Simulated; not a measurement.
For CaGe2 (R-3m), the program with PBEsol, DFPT electron-phonon coupling, linearised Boltzmann equation gives a transport coupling λ_tr = 0.212 and a Drude plasma energy ħω_p = 2.77 eV along z (a = (1.97, 1.14, 5.20) Å; b = (-1.97, 1.14, 5.20) Å; c = (0.00, -2.28, 5.20) Å).

### Question
Estimate the resistivity at 300 K from the high-temperature formula ρ = 2π λ_tr k_B T / (ħ ε₀ ω_p²), and say how the full Boltzmann solution compares.

### Answer
The scattering rate is 1/τ = 2π λ_tr k_B T/ħ = 5.23e13 s⁻¹ and ω_p = 4.21e15 s⁻¹, so ρ ≈ 33.4 μΩ·cm. The Boltzmann solution gives 28.4 μΩ·cm, 0.85 times the estimate; the formula takes k_BT as large against the phonon energies, holds the shape of the distribution fixed and neglects how the bands change with energy around the Fermi level. The first two raise the estimate, the third can act either way, and this run doesn't separate them.

A metal at this level (no band gap). Only scattering by harmonic phonons is included (no impurities, grain boundaries, electron-electron scattering or thermal expansion). Spin-orbit coupling is left out. Halving the electron mesh (24x24x24) moves the resistivity by up to 7 % at 300 K, the coupling by up to 3 %. Smearing 0.20 eV; phonons on a 4x4x4 q mesh, which this run doesn't test.

Computed structure with no diffraction record at hand here (it may be known, metastable or hypothetical): CaGe2 (R-3m).
